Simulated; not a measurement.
Take SnO2 (space group P4_2/nmc, No. 137; a = 3.558 Å, c = 5.403 Å; a hypothetical phase, not in the database extracts checked) as the base. Axes: x, y, z lie along a, b, c of the conventional cell.

It is then changed as follows: biaxial strain +3.20 %, plane normal [001], relaxed out of plane (Cartesian); in-plane vectors clamped, the third vector and the atoms free.

Levels (PAW): PBEsol (420 eV, without spin-orbit coupling); HSE06 (420 eV, without spin-orbit coupling).

The geometry is relaxed with PBEsol.

```
Item               Value
---------------  -------
PBEsol band gap  0.53 eV
```

### Question
Predict the band gap from HSE06.

### Answer
The band gap increases by 1.374 eV, from 0.53 eV to 1.91 eV.

Single points use the geometry relaxed with PBEsol. HSE06 was sampled on its mesh, a few special points and the semilocal edge points, so its gap is an upper bound. Stability against distortions was not tested. No dispersion term is included in the PBEsol runs.
